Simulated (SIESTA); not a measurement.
Worked example: self-consistent single point of TePb2Se (P1, 4 atoms in the cell) in SIESTA.

Method: LDA PW92, numerical atomic orbitals DZP, PseudoDojo LDA standard norm-conserving potentials (rewritten from UPF to PSML) (SIESTA).

The change in words: lattice scaled by 0.98. Reference geometry:
```xyz
4
Lattice="2.2471 1.2974 7.3350 -2.2471 1.2974 7.3350 0.0000 -2.5947 7.3350" Properties=species:S:1:pos:R:3 pbc="T T T"
Te    -0.0070    -0.0120    11.0053
Pb     0.0329     0.0158    16.3843
Pb    -0.0097    -0.0041     5.6113
Se    -0.0162     0.0003     0.0067
```

Reference input (self-consistent single point, DFT, LDA PW92, numerical atomic orbitals DZP, PseudoDojo LDA standard norm-conserving potentials (rewritten from UPF to PSML)): XC.functional = LDA; XC.authors = PW92; potentials = PseudoDojo LDA standard; PAO.BasisSize = DZP; PAO.EnergyShift = 0.005 Ry; MeshCutoff = 400 Ry; kgrid.MonkhorstPack = 3 3 3; OccupationFunction = FD; ElectronicTemperature = 10 K; MaxSCFIterations = 150; SCF.Mixer.Method = Broyden; SCF.Mixer.Weight = 0.1. This run's input differs from it in these lines:

```diff
@@ -13,5 +13,5 @@
 %block LatticeVectors
-     4.246403575    2.451662644   13.861135455
-    -4.246403575    2.451662644   13.861135455
-     0.000000000   -4.903325288   13.861135455
+     4.161475503    2.402629920   13.583912632
+    -4.161475503    2.402629920   13.583912632
+     0.000000000   -4.805257951   13.583912632
 %endblock LatticeVectors
@@ -19,6 +19,6 @@
 %block AtomicCoordinatesAndAtomicSpecies
-    -0.006972751   -0.012007104   11.005290134  1
-     0.032868332    0.015764270   16.384263484  2
-    -0.009700731   -0.004098373    5.611294710  2
-    -0.016194850    0.000341207    0.006660177  3
+    -0.006833296   -0.011766461   10.785184241  1
+     0.032210965    0.015449728   16.056578080  2
+    -0.009506716   -0.004016150    5.499068770  2
+    -0.015870953    0.000334383    0.006526974  3
 %endblock AtomicCoordinatesAndAtomicSpecies
```

Log, with long lists cut:

```
        iscf     Eharris(eV)        E_KS(eV)     FreeEng(eV)     dDmax    Ef(eV) dHmax(eV)
   scf:    1    -9965.764950    -9965.447775    -9965.447775  0.595941 -3.751775  2.704567
   scf:    2    -9965.807034    -9965.635213    -9965.635213  0.023899 -4.258002  2.225570
   scf:    3    -9966.042016    -9965.893553    -9965.893553  0.066359 -4.040800  0.835992
   scf:    4    -9965.934643    -9965.919145    -9965.919145  0.024886 -4.247800  0.540407
   scf:    5    -9965.901478    -9965.916007    -9965.916007  0.023383 -4.268106  0.709226
   [... 4 lines left out ...]
   scf:   10    -9965.925979    -9965.925979    -9965.925979  0.000034 -4.161759  0.001704
   scf:   11    -9965.925979    -9965.925979    -9965.925979  0.000016 -4.162043  0.001353
   scf:   12    -9965.925979    -9965.925979    -9965.925979  0.000012 -4.162218  0.001109
   scf:   13    -9965.925979    -9965.925979    -9965.925979  0.000008 -4.162362  0.000948
SCF Convergence by DM+H criterion
max |DM_out - DM_in|         :     0.0000084383
max |H_out - H_in|      (eV) :     0.0009484167
SCF cycle converged after 13 iterations

Using DM_out to compute the final energy and forces

siesta: E_KS(eV) =            -9965.9260

siesta: E_KS - E_eggbox =     -9965.9260

siesta: Atomic forces (eV/Ang):
     1    0.003612    0.044977    0.014946
     2   -0.100769   -0.044485    0.093446
     3    0.049413    0.021160   -0.096860
     4    0.048335   -0.021162   -0.011574
   Tot    0.000590    0.000489   -0.000042
   Max    0.100769
   Res    0.056505    sqrt( Sum f_i^2 / 3N )
   Max    0.100769    constrained

Stress tensor Voigt[x,y,z,yz,xz,xy] (kbar):       -9.04       -8.85        1.81       -0.05       -0.03       -0.16
(Free)E + p*V (eV/cell)    -9965.5222
   [... lines left out ...]
siesta: FreeEng =     -9965.925979
siesta: Cell volume =        120.757368 Ang**3
siesta:           5.35720390          0.38878910  kBar
   [... lines left out ...]
   4 16.087   1.672   0.112   1.249   1.283   1.256   0.116   0.119   0.113
              2.002   2.003   2.002   2.003   2.002   0.032   0.038   0.014

              0.038   0.032

mulliken: Qtot =       60.000

Mulliken Atomic Populations:
Atom #   charge [q] valence [e]  Species
     1     0.130188   15.869812  Te
     2    -0.021907   14.021907  Pb
     3    -0.021206   14.021206  Pb
     4    -0.087074   16.087074  Se
 Total    -0.000000
```

The run converged in 13 iterations. Against the reference run the free energy falls by 12.2 meV/atom, the pressure goes from -2.42 to 0.54 GPa, the largest force goes from 0.104 to 0.144 eV/Å and the gap on the mesh goes from 0.691 to 0.558 eV.

The starting cell comes from a database of computed structures (which also holds hypothetical and non-ambient phases and stackings), without a prior relaxation at this level. Its atoms were displaced at random from the sites of space group no. 166. For this run, on top of that: lattice scaled by 0.98. Spin-orbit coupling is off. Values carry the incompleteness of an atom-centred basis.

Cost on one core of a shared machine: roughly 2 min.
